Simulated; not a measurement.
Here is the system:

```yaml
crystal:
  lattice:
    - [0.02217, 2.94069, 2.94069]
    - [2.94069, 0.02217, 2.94069]
    - [2.94069, 2.94069, 0.02217]
  atoms:
    - { symbol: In, position: [0.00066, 0.00066, 0.00066] }
    - { symbol: P, position: [0.24934, 0.24934, 0.24934] }
```

The numbers are results of PBE with spin-orbit coupling, rigid bands (plane waves, PAW), not measurements. Condition of this run: biaxial stress in (111) of 1 GPa (compression positive) (the target of the relaxation). How the cell was made: cell and atoms relaxed with PBEsol, then loaded as said.

**Question.** Predict the electron conductivity mass (n e² τ/σ) at 300 K, by direction if it differs.

**Answer.** 0.068 mₑ.

**Question.** What conductivity effective mass do dilute holes have at 300 K?

**Answer.** 0.51 mₑ from the conductivity averaged over directions. Under this stress the holes are heavier along [111] and lighter in the (111) plane.

**Question.** And the band gap?

**Answer.** 0.67 eV at this level; semilocal functionals usually fall short of the measured gap.

Rigid bands, one relaxation time for all states, no polarons. Geometry: cell and atoms relaxed with PBEsol.
